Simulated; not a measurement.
LaBr₃ (P6₃/m, No. 176) was calculated with PBE-D4 (plane waves, PAW).

Settings: plane-wave cutoff 520 eV, scalar-relativistic PAW data made under PBE.

Computed at the level's own relaxed cell.

Problem. Estimate the volume per atom, equilibrium lattice constant a and c axis length that the calculation returns.

Solution. 
- volume per atom = 30.76 Å³/atom
- equilibrium lattice constant a = 7.951 Å
- c axis length = 4.495 Å

Note: the bulk modulus comes from volumes at which shape and atoms were relaxed.

Spin–orbit coupling is not included.

It cost about 22 core-minutes (a rough figure) of CPU time.
